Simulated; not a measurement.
For ZrCl₂ (R3m, No. 160), PBE-D3(BJ) (PAW) gives:

```
Quantity                           Value
------------------------------  --------
equilibrium lattice constant a   3.374 Å
c axis length                   19.296 Å
```

What does r²SCAN+rVV10 (PAW) give for the same quantities?


- lattice constant a: 3.389 Å (rises by 0.4 %)
- lattice parameter c: 19.385 Å (grows by 0.5 %)

Changes are worked out from the printed values.

Unless a cell is named, each level is at its own relaxed cell (PBE-D3(BJ) 21.14, r²SCAN+rVV10 21.42 Å³/atom).

The program's density-functional and Hartree–Fock values are scalar-relativistic unless marked +SOC, with PAW data made under PBE.
